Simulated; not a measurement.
Start from TiB₂ (space group P6/mmm, No. 191).

```
CELL_PARAMETERS angstrom
      3.01728     0.00000     0.00000
     -1.50864     2.61304     0.00000
      0.00000     0.00000     3.18495
ATOMIC_POSITIONS crystal
  Ti 0.00000 0.00000 0.00000
  B  0.33333 0.66667 0.50000
  B  0.66667 0.33333 0.50000
```

Cartesian axes are those of the cell as printed.

All numbers come from PBEsol, spin-orbit coupling left out, earlier PAW set.

Strains are applied to the cell and any free atomic positions relax; under biaxial strain the out-of-plane vector relaxes too; under stress the whole cell relaxes.

One change was made to it. Results:

```csv
quantity,base,after
volume per atom,8.37 Å³,8.37 Å³
band gap,zero,zero
```

### Question
What was done to the base?
A) isotropic strain +4.99 %
B) biaxial strain +4.37 %, plane normal [001], relaxed out of plane
C) uniaxial stress, 0.5 GPa tension along x

### Answer
C, uniaxial stress, 0.5 GPa tension along x. For comparison, the volume per atom in the other runs: biaxial strain +4.37 %, plane normal [001], relaxed out of plane gives 8.95 Å³; isotropic strain +4.99 % gives 9.69 Å³.

The mesh was chosen for an insulator and is coarse for the gapless case. Without a gap, meshes like the base's 13×13×10 leave anisotropic stresses uncertain by several tenths of a GPa, and small strain energies with them. Beyond what the load breaks, stability against distortions was not tested. The final runs are not spin-polarised.
